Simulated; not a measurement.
```
CELL_PARAMETERS angstrom
      2.89406     0.00000     0.00000
     -1.44703     2.50633     0.00000
      0.00000     0.00000    45.20000
ATOMIC_POSITIONS crystal
  N  0.66667 0.33333 0.20399
  Si 0.00000 0.00000 0.21529
  N  0.00000 0.00000 0.25379
  Mo 0.33333 0.66667 0.28129
  N  0.00000 0.00000 0.30878
  Si 0.00000 0.00000 0.34725
  N  0.66667 0.33333 0.35843
  N  0.00000 0.00000 0.42283
  Si 0.33333 0.66667 0.43404
  N  0.33333 0.66667 0.47251
  Mo 0.66667 0.33333 0.50000
  N  0.33333 0.66667 0.52749
  Si 0.33333 0.66667 0.56596
  N  0.00000 0.00000 0.57714
  N  0.33333 0.66667 0.64155
  Si 0.66667 0.33333 0.65276
  N  0.66667 0.33333 0.69123
  Mo 0.00000 0.00000 0.71872
  N  0.66667 0.33333 0.74622
  Si 0.66667 0.33333 0.78472
  N  0.33333 0.66667 0.79602
```

Calculation: PBE+D3(BJ) (plane waves to 420 eV, PAW). No spin–orbit coupling; the runs are not spin-polarised; PBE gaps are too small against experiment. Its k-point mesh 12×12×1, Fermi–Dirac width 0.01 eV. A dipole correction is on.

Task: Name the layers and their stacking, and give its gap.

Result: 3 layers of MoSi2N4, started at parallel, shifted by (1/3,2/3) (facing atoms over hollows or bridges).
```
Quantity                                                                                                      Result
---------------------------------------------------------------------  ---------------------------------------------
step of the vacuum level across the stack (top less bottom)                                                 -0.32 eV
PBE gap over the mesh and listed points off it                         1.43 eV, indirect (lowest direct gap 1.78 eV)
valence and conduction edges under the vacuum level of the lower face                               5.35 and 3.92 eV
```
